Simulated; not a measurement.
wurtzite AlAs, (0001) cell, strained to GaAs +2.0% (AlAs held in this type, which need not be the stable form; held in plane at the lattice of GaAs strained by +2 %): strain +2.19 and +2.19 % in plane, -0.90 % along the normal after relaxing.

```yaml
crystal:
  lattice:
    - [4.13057, 0.00000, 0.00000]
    - [-2.06529, 3.57718, 0.00000]
    - [0.00000, 0.00000, 6.58180]
  atoms:
    - { symbol: Al, position: [0.33333, 0.66667, 0.99858] }
    - { symbol: As, position: [0.33333, 0.66667, 0.37742] }
    - { symbol: Al, position: [0.66667, 0.33333, 0.49858] }
    - { symbol: As, position: [0.66667, 0.33333, 0.87742] }
```

Levels used, each named beside its values: PBE (plane waves to 420 eV, PAW); HSE06 (plane waves to 420 eV, PAW); HSE06 with spin-orbit coupling (plane waves to 420 eV, PAW). Geometries and values that name no level are of the first. Values not marked SOC have no spin–orbit coupling; PBE gaps are too small against experiment. Its k-point mesh 6×6×3, Fermi–Dirac width 0.01 eV. HSE06 ran on meshes of its own (6×6×3); its edges and gaps are taken over the mesh and over extra points off it, mostly where PBE has its edges.

All levels ran on one geometry.

| level | mesh | gap (eV) | valence edge over the mean potential (eV) | conduction edge (eV) |
|---|---|---|---|---|
| HSE06 | 6×6×3 | 1.97 | 0.55 | 2.52 |
| HSE06+SOC | 6×6×3 | 1.89 | 0.63 | 2.52 |
